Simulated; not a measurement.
Take an 8-atom supercell of ZnSiP2 in the chalcopyrite structure (space group I-42d, No. 122; a = 5.419 Å, c = 10.539 Å) at its relaxed geometry as the base.

The values are results of an electronic-structure code, PBE, PAW, cutoff 420 eV, no SOC, earlier PAW set, not measurements.

One neutral defect a cell, atoms relaxed at fixed cell.

One change was made to it. Results:

The pressure goes from zero to -1.6 GPa; the largest displacement of a host atom from its site in the perfect cell amounts to 0.43 Å.

### Question
What was done to the base?
A) Ni on a Zn site
B) Si vacancy
C) P vacancy

### Answer
C, P vacancy. For comparison, the pressure in the other runs: Ni on a Zn site gives -4.5 GPa; Si vacancy gives -3.0 GPa, in a cell that reconstructs on relaxing, with one Zn atom leaving its site for an interstitial position.

The magnetic state is the one reached from the starting moments; the real material's order can differ, and small cells can't hold many antiferromagnetic ones. In so small a cell the defect repeats every few ångströms: this is an ordered compound, not a dilute defect. A case with no gap was solved on a k-mesh chosen for an insulator, which is coarse for it. Seeded moments were not kept for P vacancy, Ni on a Zn site and Si vacancy.
